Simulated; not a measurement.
Unnamed-code run on ZnSnP₂ (I-42d, 8 atoms in the cell): self-consistent single point

Method of the run: LDA (PW92), default PAW files made with PBE (plane waves; the unnamed code).

The input file:

Unnamed-code input:
```yaml
# ZnSnP2
crystal:
  lattice:
    - [-2.837869, 2.837869, 5.690481]
    - [2.837869, -2.837869, 5.690481]
    - [2.837869, 2.837869, -5.690481]
  atoms:
    - { symbol: Zn, position_ang: [-0.000000, 2.837869, 2.845241] }
    - { symbol: Zn, position_ang: [0.000000, 0.000000, 0.000000] }
    - { symbol: Sn, position_ang: [2.837869, 0.000000, 2.845241] }
    - { symbol: Sn, position_ang: [0.000000, 0.000000, 5.690481] }
    - { symbol: P, position_ang: [1.297587, 1.418934, 1.422620] }
    - { symbol: P, position_ang: [-1.418934, 1.540282, 4.267861] }
    - { symbol: P, position_ang: [1.540282, 1.418934, 7.113101] }
    - { symbol: P, position_ang: [4.256804, 1.297587, -1.422620] }
basis:
  ecutwfc: 420.0 eV
kpoints:
  mp_grid: { grid: [6, 6, 6] }
hamiltonian:
  xc: lda
  pseudopotentials: { kind: paw }
scf:
  occupations: { method: fermi_dirac, width: 0.02 eV }
output:
  forces: true
  eigenvalues: true
  stress: true
```

Output, abridged:

```
WARN the atoms were moved onto the symmetric positions of the space group found under crystal.symmetry.tolerance 1.0e-5 (fractional …
WARN dft: RAYON_NUM_THREADS=1 ignored (pool sized by the plan → 1); use --threads N
Pseudopotentials: kind: paw
Pseudopotential: Zn, paw, valence charge 12
Pseudopotential: Sn, paw, valence charge 14
Pseudopotential: P, paw, valence charge 5
Crystal: 8 atoms, lattice volume = 183.313 Å³
Basis set: ecut = 420 eV, 3603 PW (Γ)
Bands: 44, of which v1, the nominal top of the filled ones, is band 36 counted from 1 (35 counted from 0)
Symmetry: 8 space group operations
Space group: I-42d (ITA 122), of the structure as read, at distance tolerance 5.7e-5 Å
k-points: 30 of 216 (time reversal used)
PAW frozen core: Zn, regenerated for the run's functional, and the local potential with it
PAW frozen core: Sn, regenerated for the run's functional, and the local potential with it
PAW frozen core: P, regenerated for the run's functional, and the local potential with it
Initial density: superposition of atomic densities (neutral atoms: chi_scale 0, normalization atom), corrected by the library's trained network
Initial wavefunctions: pseudopotential atomic-orbital guess
Eigensolver: davidson
Functional: x = slater, c = lda
SCF iter   1: F=—  HF=-21156.777860 eV  |F-HF|=—  |Δ(HF+E_count)|=         —  Δρ=6.26e-3  dr2=6.14e-2  ethr=1.77e-3  ⟨swp⟩=10.1  Hψ=6894  notcnv=0  defer=1
all-band conjugate gradients solve this SCF's bands
preconditioner: auto → Resta (q_TF=auto, 2.335 Å⁻¹)
SCF iter   2: F=—  HF=-21156.761075 eV  |F-HF|=—  |Δ(HF+E_count)|=   1.68e-2  Δρ=2.94e-3  dr2=1.18e-2  ethr=8.53e-5  ⟨swp⟩=2.9  Hψ=2314  notcnv=0  defer=96
SCF iter   3: F=—  HF=-21156.758302 eV  |F-HF|=—  |Δ(HF+E_count)|=   2.77e-3  Δρ=1.38e-3  dr2=2.21e-3  ethr=1.63e-5  ⟨swp⟩=2.1  Hψ=2451  notcnv=0  defer=96
SCF iter   4: F=—  HF=-21156.757422 eV  |F-HF|=—  |Δ(HF+E_count)|=   8.80e-4  Δρ=3.55e-4  dr2=2.10e-4  ethr=3.07e-6  ⟨swp⟩=2.0  Hψ=2019  notcnv=0  defer=96
SCF iter   5: F=—  HF=-21156.757370 eV  |F-HF|=—  |Δ(HF+E_count)|=   5.16e-5  Δρ=1.33e-4  dr2=2.89e-5  ethr=2.91e-7  ⟨swp⟩=2.0  Hψ=2304  notcnv=0  defer=96
SCF iter   6: F=—  HF=-21156.757364 eV  |F-HF|=—  |Δ(HF+E_count)|=   5.81e-6  Δρ=3.74e-5  dr2=3.72e-6  ethr=4.02e-8  ⟨swp⟩=2.0  Hψ=1858  notcnv=0  defer=96
SCF iter   7: F=—  HF=-21156.757365 eV  |F-HF|=—  |Δ(HF+E_count)|=   5.59e-7  Δρ=9.09e-6  dr2=1.86e-7  ethr=5.17e-9  ⟨swp⟩=2.4  Hψ=2145  notcnv=0  defer=96
SCF iter   8: F=-21156.757365 eV  HF=-21156.757365 eV  |F-HF|=6.39e-9  |Δ(HF+E_count)|=   5.15e-8  Δρ=2.17e-6  dr2=1.28e-8  ethr=1.39e-10  ⟨swp⟩=11.9  Hψ=6019  notcnv=0
SCF 1 converged in 8 iterations: F = -21156.757365 eV  dr2 = 1.28e-8
SCF converged after 8 iterations
Free energy (F): -21156.757365 eV
Harris-Foulkes:  -21156.757365 eV  (|F-HF|=6.39e-9)
Internal energy: -21156.757365 eV  (E = F + TS)
E sigma→0 (E₀):  -21156.757365 eV
Fermi energy:    7.145424 eV
--- Per-component energies (eV) ---
  E_band       = -234.629031
  E_kinetic    = 917.758587
  E_local      = -6426.531815  (includes V_loc(G=0)·N_el)
  E_nonlocal   = 1314.902087
  E_hartree    = 3022.361662
  E_xc         = -1270.966445
  E_vxc        = -544.557482  (∫ρ·V_xc dr)
  E_paw        = -13663.590540  (= ΣΔE_a)
  E_vpaw       = -1540.919384  (= ΣTr[D̂ρ^β])
  E_aug_tail   = -0.000692  (compensation charges beyond the density's cutoff)
  E_ewald      = -5055.123695
  E_core_change = 4.433485  (= ΣΔE_core)
  E_smearing   = -0.000000  (= −TS)
  E_closure    = 0.000000  (closes the sum)
  Σ components = -21156.757365   (vs F -21156.757365, Δ=0.00e0)
--- Forces (eV/Å), atoms counted from 1 ---
  atom   1  Zn     0.00000000     0.00000000    -0.00000000
  atom   2  Zn     0.00000000     0.00000000    -0.00000000
  atom   3  Sn     0.00000000    -0.00000000    -0.00000000
  atom   4  Sn     0.00000000     0.00000000    -0.00000000
  atom   5  P     -0.13919167    -0.00000000    -0.00000000
  atom   6  P     -0.00000000     0.13919167    -0.00000000
  atom   7  P      0.13919167     0.00000000    -0.00000000
  atom   8  P     -0.00000000    -0.13919167    -0.00000000
  max |Σ_I F_I| component: 1.14e-16 eV/Å
--- Stress (GPa, compression-positive) ---
       -3.628734      -0.000000       0.000000
       -0.000000      -3.628734       0.000000
        0.000000       0.000000      -3.706298
  P = ⅓ Tr σ = -3.6546 GPa (-36.546 kbar)
  The stress holds the Pulay correction. Without it, at fixed plane waves, as pw.x and ABINIT print it: P = -3.7049 GPa
--- Band table (eV; the first three rows and the last of 30) ---
  k-point 0: bands = ["-14.6375", "-14.6363", "-14.6363", "-14.6189", "-14.6071", "-14.6071", "-14.5749", "-14.5697", "-14.5658", "-14.5604", "-5.3999", "-3.0345", "-3.0112", "-3.0112", "-1.0619", "-0.0719", "-0.0719", "-0.0714", "0.0346", "0.0391", [...]
  k-point 1: bands = ["-14.6385", "-14.6357", "-14.6330", "-14.6199", "-14.6091", "-14.6087", "-14.5735", "-14.5689", "-14.5658", "-14.5608", "-5.2145", "-3.2651", "-3.1970", "-3.0305", "-0.8652", "-0.2059", "-0.0718", "-0.0688", "0.0518", "0.0789", [...]
  k-point 2: bands = ["-14.6378", "-14.6349", "-14.6276", "-14.6216", "-14.6135", "-14.6127", "-14.5705", "-14.5668", "-14.5664", "-14.5621", "-4.7101", "-3.6937", "-3.4836", "-3.1657", "-0.5361", "-0.3257", "-0.0717", "-0.0638", "0.0497", "0.0781", [...]
  k-point 29: bands = ["-14.6424", "-14.6424", "-14.6281", "-14.6281", "-14.6008", "-14.6008", "-14.5758", "-14.5758", "-14.5596", "-14.5596", "-4.5461", "-4.5461", "-3.0417", "-3.0417", "-0.4571", "-0.4571", "-0.0397", "-0.0397", "-0.0060", [...]
```

The run converged in 8 iterations.

The starting cell comes from a database of computed structures (which also holds hypothetical and non-ambient phases and stackings), without a prior relaxation at this level. Its lattice was rescaled by up to half a per cent. With a pressure of about -4 GPa the cell is away from its equilibrium volume at this level. The unnamed code's pressure includes its estimate of the finite-basis (Pulay) stress.
